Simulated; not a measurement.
A 33-atom cell of S interstitial in fcc Pd, charge 0, off equilibrium (a step of a relaxation). Calculation: PBE, PAW (plane waves to 420 eV). 6×6×6 shifted k-points, no spin polarisation. The relaxation began from host sites. No random moves were made, so the site's symmetry is held. Other starts of this defect can end lower.

```
33
Lattice="7.887 0.000 0.000 0.000 7.887 0.000 0.000 0.000 7.887" Properties=species:S:1:pos:R:3 pbc="T T T"
Pd    -0.004    -0.004    -0.012
Pd    -0.114     2.086     1.858
Pd     2.086    -0.114     1.858
Pd     1.976     1.976    -0.012
Pd    -0.114    -0.114     4.058
Pd    -0.004     1.976     5.927
Pd     1.976    -0.004     5.927
Pd     2.086     2.086     4.058
Pd    -0.001     3.950    -0.006
Pd    -0.004     5.904     1.967
Pd     1.976     3.955     1.967
Pd     1.973     5.909    -0.006
Pd    -0.004     3.955     3.948
Pd    -0.001     5.909     5.922
Pd     1.973     3.950     5.922
Pd     1.976     5.904     3.948
Pd     3.950    -0.001    -0.006
Pd     3.955     1.976     1.967
Pd     5.904    -0.004     1.967
Pd     5.909     1.973    -0.006
Pd     3.955    -0.004     3.948
Pd     3.950     1.973     5.922
Pd     5.909    -0.001     5.922
Pd     5.904     1.976     3.948
Pd     3.943     3.943     0.001
Pd     3.950     5.909     1.971
Pd     5.909     3.950     1.971
Pd     5.916     5.916     0.001
Pd     3.950     3.950     3.945
Pd     3.943     5.916     5.915
Pd     5.916     3.943     5.915
Pd     5.909     5.909     3.945
S      0.986     0.986     2.958
```

Which atoms (counted from 1) feel the largest forces, and how much energy is released by the end of this relaxation?


```tsv
atom	Fx	Fy	Fz	size (eV/Å)
Pd2	-3.11	3.11	-3.11	5.39
Pd3	3.11	-3.11	-3.11	5.39
Pd8	3.11	3.11	3.11	5.39
Pd5	-3.11	-3.11	3.11	5.39
```
Relaxation lowers the energy by 1.89 eV.
